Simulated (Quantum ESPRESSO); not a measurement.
Input and output of a self-consistent single point for BaAlSn (P-6m2, 3 atoms in the cell) (Quantum ESPRESSO).

Method: LDA (PZ), GBRV 1.5 ultrasoft (LDA) pseudopotentials (plane waves; Quantum ESPRESSO 7.5).

The change in words: lattice scaled by 1.015; ecutwfc: 40 Ry → 24 Ry; ecutrho: 200 Ry → 120 Ry. Reference geometry:
```xyz
3
Lattice="4.6965 0.0000 0.0000 -2.3483 4.0673 0.0000 0.0000 0.0000 5.1774" Properties=species:S:1:pos:R:3 pbc="T T T"
Ba     2.3483     1.3558     0.0000
Al     0.0000     0.0000     2.5887
Sn     0.0000     2.7115     2.5887
```

Reference input (self-consistent single point, DFT, LDA (PZ), plane waves, GBRV 1.5 ultrasoft (LDA) pseudopotentials): ecutwfc = 40 Ry; ecutrho = 200 Ry; occupations = smearing; smearing = marzari-vanderbilt; degauss = 0.0099958 Ry; potentials = {Ba: ba_lda_v1.uspp.F.UPF, Al: al_lda_v1.uspp.F.UPF, Sn: sn_lda_v1.4.uspp.F.UPF}; K_POINTS = automatic 11 11 9 0 0 0; conv_thr = 1e-09 Ry. This run's input differs from it in these lines:

```diff
@@ -11,8 +11,8 @@
  ibrav = 4
- celldm(1) = 8.8750984073
- celldm(3) = 1.102403959670
+ celldm(1) = 9.0082250067
+ celldm(3) = 1.102404028492
  nat = 3
  ntyp = 3
- ecutwfc = 40
- ecutrho = 200
+ ecutwfc = 24
+ ecutrho = 120
  occupations = 'smearing'
```

The program printed (abridged):

```
     Self-consistent Calculation

     iteration #  1     ecut=    24.00 Ry     beta= 0.70

---- Real-time Memory Report at c_bands before calling an iterative solver
           139 MiB given to the printing process from OS
            55 MiB allocation reported by mallinfo(arena+hblkhd)
------------------

     negative rho (up, down):  9.349E-02 0.000E+00

     total energy              =    -235.72475204 Ry
     estimated scf accuracy    <       0.40460175 Ry

     iteration #  2     ecut=    24.00 Ry     beta= 0.70

---- Real-time Memory Report at c_bands before calling an iterative solver
   [... lines left out ...]
           182 MiB given to the printing process from OS
            76 MiB allocation reported by mallinfo(arena+hblkhd)
------------------

     negative rho (up, down):  9.306E-02 0.000E+00

     total energy              =    -235.86570597 Ry
     estimated scf accuracy    <          1.6E-09 Ry

     iteration #  9     ecut=    24.00 Ry     beta= 0.70

---- Real-time Memory Report at c_bands before calling an iterative solver
           183 MiB given to the printing process from OS
            76 MiB allocation reported by mallinfo(arena+hblkhd)
------------------

     negative rho (up, down):  9.306E-02 0.000E+00
     End of self-consistent calculation

     the Fermi energy is     7.1707 ev

!    total energy              =    -235.86570597 Ry
     estimated scf accuracy    <          1.9E-11 Ry
     smearing contrib. (-TS)   =      -0.00006084 Ry
     internal energy E=F+TS    =    -235.86564513 Ry

     convergence has been achieved in   9 iterations

     negative rho (up, down):  9.306E-02 0.000E+00

     Forces acting on atoms (cartesian axes, Ry/au):

     atom    1 type  1   force =     0.00000000    0.00000000    0.00000000
   [... zero for the other atoms too ...]

     Total force =     0.000000     Total SCF correction =     0.000000

     negative rho (up, down):  9.306E-02 0.000E+00
          total   stress  (Ry/bohr**3)                   (kbar)     P=     -115.73
  -0.00081750   0.00000000  -0.00000000         -120.26        0.00       -0.00
   0.00000000  -0.00081750  -0.00000000            0.00     -120.26       -0.00
  -0.00000000  -0.00000000  -0.00072512           -0.00       -0.00     -106.67

   JOB DONE.
```

The run converged in 9 iterations. Against the reference run the free energy rises by 576 meV/atom and the pressure goes from -3.27 to -11.57 GPa. These differences mix the stretch of the lattice with the basis-set error of the lower cutoff (24 Ry is too low for these pseudopotentials), which raises the energy and adds a spurious negative (Pulay) pressure, so they aren't the material's response to strain.

The starting cell comes from a database of computed structures (which also holds hypothetical and non-ambient phases and stackings), without a prior relaxation at this level. For this run, on top of that: lattice scaled by 1.015.

Cost on one core of a shared machine: roughly 40 s.
